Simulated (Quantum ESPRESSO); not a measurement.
A user runs Quantum ESPRESSO on SnS (Pnma, 8 atoms in the cell) and asks whether the run is sound. The aim is a self-consistent single point with DFT, PBE, plane waves, GBRV 1.5 ultrasoft (PBE) pseudopotentials.

The input file:

```fortran
&CONTROL
 calculation = 'scf'
 prefix = 'run'
 outdir = './tmp'
 pseudo_dir = './'
 tprnfor = .true.
 tstress = .true.
/
&SYSTEM
 ibrav = 0
 nat = 8
 ntyp = 2
 ecutwfc = 40
 ecutrho = 200
 occupations = 'smearing'
 smearing = 'fermi-dirac'
 degauss = 0.0036749
 tot_charge = -1
/
&ELECTRONS
 conv_thr = 1.0e-11
/
ATOMIC_SPECIES
Sn   118.7100  sn_pbe_v1.4.uspp.F.UPF
S     32.0600  s_pbe_v1.4.uspp.F.UPF
CELL_PARAMETERS {angstrom}
  11.3920200000     0.0000000000     0.0000000000
   0.0000000000     3.9568600000     0.0000000000
   0.0000000000     0.0000000000     4.5328100000
ATOMIC_POSITIONS {crystal}
Sn    0.6216300000    0.2500000000    0.3695400000
Sn    0.3783700000    0.7500000000    0.6304600000
Sn    0.8783700000    0.7500000000    0.8695400000
Sn    0.1216300000    0.2500000000    0.1304600000
S     0.3475000000    0.2500000000    0.0106000000
S     0.6525000000    0.7500000000    0.9894000000
S     0.1525000000    0.7500000000    0.5106000000
S     0.8475000000    0.2500000000    0.4894000000
K_POINTS {automatic}
2 4 4  0 0 0
```

The program printed (abridged):

```
     Message from routine setup:
     using ibrav=0 with symmetry is DISCOURAGED, use correct ibrav instead
     G-vector sticks info
     --------------------
     sticks:   dense  smooth     PW     G-vecs:    dense   smooth      PW
   [... lines left out ...]
         3        Sn     tau(   3) = (   0.8783700   0.2605021   0.3459843  )
         4        Sn     tau(   4) = (   0.1216300   0.0868340   0.0519092  )
         5        S      tau(   5) = (   0.3475000   0.0868340   0.0042177  )
         6        S      tau(   6) = (   0.6525000   0.2605021   0.3936758  )
         7        S      tau(   7) = (   0.1525000   0.2605021   0.2031644  )
         8        S      tau(   8) = (   0.8475000   0.0868340   0.1947290  )

     number of k points=    18  Fermi-Dirac smearing, width (Ry)=  0.0037
                       cart. coord. in units 2pi/alat
        k(    1) = (   0.0000000   0.0000000   0.0000000), wk =   0.0625000
        k(    2) = (   0.0000000   0.0000000   0.6283089), wk =   0.1250000
        k(    3) = (   0.0000000   0.0000000  -1.2566179), wk =   0.0625000
   [... 15 lines left out ...]

     Dense  grid:    65775 G-vectors     FFT dimensions: ( 100,  36,  40)

     Smooth grid:    47071 G-vectors     FFT dimensions: (  90,  32,  36)

     Initial potential from superposition of free atoms

     starting charge      75.9997, renormalised to      81.0000
     Self-consistent Calculation

     iteration #  1     ecut=    40.00 Ry     beta= 0.70

     total energy              =    -731.58432163 Ry
     estimated scf accuracy    <       3.66939801 Ry

     iteration #  2     ecut=    40.00 Ry     beta= 0.70

     total energy              =    -732.66565004 Ry
     estimated scf accuracy    <       1.18767992 Ry

     iteration #  3     ecut=    40.00 Ry     beta= 0.70

     total energy              =    -732.93428620 Ry
     estimated scf accuracy    <       0.10411460 Ry

   [... 8 blocks of this kind left out ...]

     iteration # 12     ecut=    40.00 Ry     beta= 0.70

     total energy              =    -732.95727224 Ry
     estimated scf accuracy    <          6.8E-11 Ry

     iteration # 13     ecut=    40.00 Ry     beta= 0.70
     End of self-consistent calculation

     the Fermi energy is     8.9888 ev

!    total energy              =    -732.95727224 Ry
     estimated scf accuracy    <          2.6E-12 Ry
     smearing contrib. (-TS)   =      -0.00280131 Ry
     internal energy E=F+TS    =    -732.95447093 Ry

     convergence has been achieved in  13 iterations

     Forces acting on atoms (cartesian axes, Ry/au):

     atom    1 type  1   force =    -0.01873747    0.00000000    0.01426518
     atom    2 type  1   force =     0.01873747    0.00000000   -0.01426518
     atom    3 type  1   force =     0.01873747   -0.00000000    0.01426518
     atom    4 type  1   force =    -0.01873747    0.00000000   -0.01426518
   [... lines left out ...]

     Total force =     0.059939     Total SCF correction =     0.000008

          total   stress  (Ry/bohr**3)                   (kbar)     P=      118.76
   0.00087477   0.00000000   0.00000000          128.68        0.00        0.00
   0.00000000   0.00075490   0.00000000            0.00      111.05        0.00
   0.00000000   0.00000000   0.00079222            0.00        0.00      116.54

   JOB DONE.
```

Q: Is anything amiss in this input, and did it matter?

A: The run is not sound. The fault is an unintended net charge. A charged periodic cell changes the electron count and is neutralised by a uniform background, so energy, forces and pressure belong to another system. To fix it, remove the charge. The run converged in 13 iterations without an error; against the sound input the pressure goes from 1.19 to 11.88 GPa, the largest force goes from 0.190 to 0.605 eV/Å and no clean gap remains on the mesh (levels overlap or are partly filled), against 1.26 eV before.

The sound input it was made from differs as follows (other fixes are possible):
```diff
- tot_charge = -1
```

With that input, the run converged in 13 iterations: free energy E − TS -9981.2816 eV; top of the valence band (on the code's own zero) 7.43 eV; gap on the k-point mesh 1.26 eV; pressure 1.19 GPa; largest force (vector length) 0.190 eV/Å (DFT, PBE, plane waves, GBRV 1.5 ultrasoft (PBE) pseudopotentials).

On the sound input: the starting cell comes from a database of computed structures (which also holds hypothetical and non-ambient phases and stackings), without a prior relaxation at this level.
